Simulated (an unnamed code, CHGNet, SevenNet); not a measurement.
# Equilibrium volume per atom of HfGe2 (Cmcm, No. 63, 6 atoms in the cell; start mp-13683) at several levels of theory

No measured value is used here.

```
level (code)         value (Å³/atom)
-------------------  ---------------
CHGNet 0.3.0                   18.20
SevenNet-0                     18.17
LDA (unnamed code)                   16.95
PBE (unnamed code)                   18.15
PBEsol (unnamed code)                17.41
PBE-D3(BJ) (unnamed code)            17.52
PBE-D4 (unnamed code)                17.70
```

Density-functional levels without +SOC have no spin–orbit coupling. CHGNet 0.3.0, SevenNet-0, LDA, PBE, PBEsol, PBE-D3(BJ), PBE-D4: the relaxation could not lower the start's symmetry, so the cell can be a saddle point above a distorted one. The unnamed code's density-functional and Hartree–Fock values are scalar-relativistic unless marked +SOC, with PAW data made under PBE.

Machine-learned potentials (CHGNet 0.3.0, SevenNet-0) are trained on DFT data: a solid inside that data is no test of them.

A start named mp-… is a Materials Project structure, which need not be a measured phase.

The unnamed code is a program for electronic structure.
